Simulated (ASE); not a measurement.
**ZnSiP2: finite-temperature simulation (300 K)**

System: ZnSiP2 (chalcopyrite), cell Zn16Si16P32, started from the crystal [in the run: it stayed crystalline; mean temperature 292 K (target 300 K); density 3.30 g/cm³, volume +3 % from the start crystal's].

Calculation: ASE with the machine-learned potential CHGNet 0.3.0.

```json
{
  "number_of_atoms": "64",
  "time_step": "2.0 fs; target pressure 0 GPa",
  "sampled_time": "3.0 ps (NVE); in preparation the cell's angles were held"
}
```

* **mean temperature**: 292 K
* **mean pressure**: 0.00 ± 0.02 GPa
* **volume per atom**: 19.6 Å³
* **density**: 3.30 g/cm³
* **first peak of g(P-P)**: 3.77 Å, height 5.5
* **first peak of g(P-Si)**: 2.27 Å, height 12.3
* **first minimum of g(P-Si)**: near 3.2 Å (within a stretch where g is nil)
* **first peak of g(P-Zn)**: 2.39 Å, height 8.2
* **first minimum of g(P-Zn)**: near 3.3 Å (within a stretch where g is nil)
* **first peak of g(Si-Si)**: 3.81 Å, height 5.0
* **first peak of g(Si-Zn)**: 3.82 Å, height 8.9
* **first peak of g(Zn-Zn)**: 3.78 Å, height 4.0
* **coordination of P (bonds up to P-Si 3.18, P-Zn 3.26 Å)**: 4.00 (4-fold 100 %)
* **coordination of Si (bonds up to P-Si 3.18 Å)**: 4.00 (4-fold 100 %)
* **coordination of Zn (bonds up to P-Zn 3.26 Å)**: 4.00 (4-fold 100 %)
* **P-Zn-P angle**: mean 109°, spread 7°, most frequent near 110°
* **P-Si-P angle**: mean 109°, spread 6°, most frequent near 110°
* **Si-P-Si angle**: mean 113°, spread 6°, most frequent near 112°
* **Si-P-Zn angle**: mean 110°, spread 6°, most frequent near 110°
* **state**: no diffusion is seen within 3.0 ps, and the crystal keeps its order
* **mean vibrational (phonon) frequency**: 5.4 THz
* **list of vibrational (phonon) peaks (above a quarter of the tallest; of peaks within two resolution widths the taller alone)**: 1.8, 4.8, 6.2, 8.8 THz (resolution 0.7 THz)

Preparation: settle: 800 steps of 2.0 fs, 300 K, Langevin with a Berendsen-type barostat every 10 steps; hold: 300 steps, 300 K, NVT (Langevin) at the mean cell. A crystal that survives a few picoseconds in a small periodic cell needn't be the stable phase at this temperature.

Averages come from a short run of a small periodic cell.

The run took about 16 core-minutes (a rough figure).
